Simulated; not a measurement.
Starting structure for N on the 1x1 (10-10) surface of wurtzite GaN (cut with top plane Ga + N), one in a 2x1 cell, started at the site 'top N'.

```yaml
crystal:
  lattice:
    - [6.43695, 0.00000, 0.00000]
    - [0.00000, 5.24310, 0.00000]
    - [0.00000, 0.00000, 28.50000]
  atoms:
    - { symbol: Ga, position: [0.25000, 0.02811, 0.34683] }
    - { symbol: Ga, position: [0.75000, 0.02811, 0.34683] }
    - { symbol: N, position: [0.25000, 0.37330, 0.33765] }
    - { symbol: N, position: [0.75000, 0.37330, 0.33765] }
    - { symbol: Ga, position: [0.00000, 0.49269, 0.36591] }
    - { symbol: Ga, position: [0.50000, 0.49269, 0.36591] }
    - { symbol: N, position: [0.00000, 0.86834, 0.36879] }
    - { symbol: N, position: [0.50000, 0.86834, 0.36879] }
    - { symbol: Ga, position: [0.00000, 0.00004, 0.43656] }
    - { symbol: Ga, position: [0.50000, 0.00004, 0.43656] }
    - { symbol: N, position: [0.00000, 0.37432, 0.43473] }
    - { symbol: N, position: [0.50000, 0.37432, 0.43473] }
    - { symbol: Ga, position: [0.25000, 0.49484, 0.46645] }
    - { symbol: Ga, position: [0.75000, 0.49484, 0.46645] }
    - { symbol: N, position: [0.25000, 0.87236, 0.46737] }
    - { symbol: N, position: [0.75000, 0.87236, 0.46737] }
    - { symbol: Ga, position: [0.25000, 0.99484, 0.53355] }
    - { symbol: Ga, position: [0.75000, 0.99484, 0.53355] }
    - { symbol: N, position: [0.25000, 0.37236, 0.53263] }
    - { symbol: N, position: [0.75000, 0.37236, 0.53263] }
    - { symbol: Ga, position: [0.00000, 0.50004, 0.56344] }
    - { symbol: Ga, position: [0.50000, 0.50004, 0.56344] }
    - { symbol: N, position: [0.00000, 0.87432, 0.56527] }
    - { symbol: N, position: [0.50000, 0.87432, 0.56527] }
    - { symbol: Ga, position: [0.00000, 0.99269, 0.63409] }
    - { symbol: Ga, position: [0.50000, 0.99269, 0.63409] }
    - { symbol: N, position: [0.00000, 0.36834, 0.63121] }
    - { symbol: N, position: [0.50000, 0.36834, 0.63121] }
    - { symbol: Ga, position: [0.25000, 0.52811, 0.65317] }
    - { symbol: Ga, position: [0.75000, 0.52811, 0.65317] }
    - { symbol: N, position: [0.25000, 0.87330, 0.66235] }
    - { symbol: N, position: [0.75000, 0.87330, 0.66235] }
    - { symbol: N, position: [0.25000, 0.87330, 0.71358] }
```

Level of theory: PBE (plane waves to 420 eV, PAW).

Set-up: 33 atoms, 9.3 Å thick at the start under the adsorbate (thin: gaps and levels are the slab's own); mesh 3x4x1; 0.01 eV smearing; dipole correction on; 16 atoms held, the rest relaxed; start symmetry kept, larger cells not searched; spin-polarised, no spin-orbit, no U, no dispersion correction. Held atoms (counted from 1): 1, 2, 3, 4, 5, 6, 7, 8, 9, 10, 11, 12, 13, 14, 15, 16.

Q: Which atoms move most when this structure relaxes, how far, and what energy is gained?

A: the energy falls by 1.75 eV; the adsorbate paired with a surface N atom. At the end it is bonded to Ga + N. In PBE it is, or lies within 0.03 eV of, the lowest of the starts that converged. Moves over a fifth of the largest (Å, atoms counted from 1):

```json
[
 {"atom": "Ga29", "Δx": "0.00", "Δy": "-0.57", "Δz": "0.51"},
 {"atom": "N33", "Δx": "0.00", "Δy": "-0.55", "Δz": "-0.31"},
 {"atom": "N31", "Δx": "0.00", "Δy": "0.37", "Δz": "0.20"}
]
```

Path of the relaxation:

```json
[
 {"step": "1", "E − E_final (eV)": "1.750"},
 {"step": "3", "E − E_final (eV)": "0.659"},
 {"step": "5", "E − E_final (eV)": "0.443"},
 {"step": "7", "E − E_final (eV)": "0.334"},
 {"step": "9", "E − E_final (eV)": "0.208"},
 {"step": "11", "E − E_final (eV)": "0.042"},
 {"step": "15", "E − E_final (eV)": "0.003"},
 {"step": "17", "E − E_final (eV)": "0.000"}
]
```
